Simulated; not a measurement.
Take Si in the diamond structure (space group Fd-3m, No. 227; a = 5.4338 Å) as the base.

The other end (x = 1) is Mg in the diamond structure (space group Fd-3m, No. 227; a hypothetical phase, not in the database extracts checked): 39.01 Å³/atom, gap zero; this end may not be an ambient phase.

The values are results of PBEsol (plane waves to 420 eV, PAW, scalar-relativistic without spin-orbit coupling), not measurements.

Mg replaces a fraction x of Si; each row is one arrangement (x, atoms in the cell, starting space group or random), fully relaxed.

One change was made to it. Results:

The mixing energy comes out as -0.42 eV/atom (to 0.01 eV only: unlike meshes or grids) (against an end that may be hypothetical); the band gap becomes zero (base: 0.47 eV); the shortest interatomic distance rises by 0.153 Å (2.353 Å → 2.506 Å); the deviation of the volume from the linear (Vegard-type) interpolation comes out as -39.9 %.

What was done to the base?
A. x(Mg) = 0.5, 8 atoms, Amm2
B. x(Mg) = 0.625, 8 atoms, R3m
C. x(Mg) = 0.5, 8 atoms, C2/m
D. x(Mg) = 0.75, 8 atoms, C2/m

C, x(Mg) = 0.5, 8 atoms, C2/m. For comparison, the mixing energy in the other runs: x(Mg) = 0.75, 8 atoms, C2/m gives -0.66 eV/atom; x(Mg) = 0.5, 8 atoms, Amm2 gives -0.09 eV/atom; x(Mg) = 0.625, 8 atoms, R3m gives -0.30 eV/atom.

Each cell is one ordered arrangement of few atoms, which overstates ordering effects compared with a random alloy. Whether these cells are dynamically stable was not tested. The final runs are not spin-polarised. All four mixed cells relaxed so far from the diamond arrangement that each is another structure.

The program is a first-principles code.
